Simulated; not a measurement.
Consider the formation energy of CuI (wurtzite, P6₃mc) from the elements. Reaction: I (Cmce) + Cu (fcc) → CuI (wurtzite). Negative: the products are lower in energy. The value is per atom of the solid.

CuI (wurtzite, P6₃mc), 4 atoms in the cell; this is a cell whose start was taken from, or built on, an entry of a structure database, and that this text hasn't matched to a measured one; spin state with PBE: run without spin, k-point mesh 12×12×6 on the run's own vectors.
```
CuI
1.0
    4.20430     0.00000     0.00000
   -2.10215     3.64103     0.00000
    0.00000     0.00000     6.94928
Cu I
2 2
Cartesian
  2.10215   1.21368   6.06710
  0.00000   2.42735   2.59246
  2.10215   1.21368   3.48816
  0.00000   2.42735   0.01352
```

I (Cmce), 4 atoms in the cell, k-point mesh 10×10×4 on the run's own vectors. Conventional cell: a = 7.348 Å, b = 4.486 Å, c = 9.650 Å, α = β = γ = 90.00°.

Cu (fcc, Fm-3m), 1 atom in the cell; spin state with PBE: run without spin, k-point mesh 28×28×28 on the run's own vectors. Conventional cell: a = b = c = 3.563 Å, α = β = γ = 90.00°.

Plane-wave PAW calculations with the program, its default PAW set, cutoff 500 eV. The structures are at rest with PBE+D3(BJ); other levels are single points on them. Neutral cells; Fermi-Dirac smearing of at most 0.10 eV in the solids, energies taken to zero width. The lattices are those relaxed with PBE+D3(BJ), so at other levels the solids can be strained. Static lattices, no vibrational contributions. The runs are scalar-relativistic, without spin-orbit coupling. No Hubbard U is applied.

Question: Predict the value from r2SCAN+D4.

Answer: -0.17 eV/atom, for I (Cmce) + Cu (fcc) → CuI (wurtzite).
